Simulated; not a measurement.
A computed series for PtSe2: response to strain

Base system: PtSe2 in the CdI2 type structure (space group P-3m1, No. 164; layered; relaxed with 0.1 eV smearing).

```
PtSe2
1.0
    3.77223     0.00000     0.00000
   -1.88611     3.26684     0.00000
    0.00000     0.00000     4.82115
Pt Se
1 2
Cartesian
  0.00000   0.00000   0.00000
  0.00000   2.17790   1.28000
  1.88611   1.08895   3.54115
```

Cartesian axes are those of the cell as printed.

Strains are applied to the cell and any free atomic positions relax; under biaxial strain the out-of-plane vector relaxes too.

All numbers come from PBE-D3(BJ), PAW, 420 eV (spin-orbit coupling left out).

Candidates:
(a) biaxial strain +1.00 %, plane normal [001], relaxed out of plane
(b) biaxial strain −2.50 %, plane normal [001], relaxed out of plane
(c) biaxial strain +2.50 %, plane normal [001], relaxed out of plane
(d) biaxial strain +2.00 %, plane normal [001], relaxed out of plane

Task: Order them by out-of-plane strain, highest first.

Result: (b) biaxial strain −2.50 %, plane normal [001], relaxed out of plane (+3.73 %), (a) biaxial strain +1.00 %, plane normal [001], relaxed out of plane (-1.33 %), (d) biaxial strain +2.00 %, plane normal [001], relaxed out of plane (-2.58 %), (c) biaxial strain +2.50 %, plane normal [001], relaxed out of plane (-3.18 %)

Stability against distortions was not tested. All final runs are without spin polarisation.
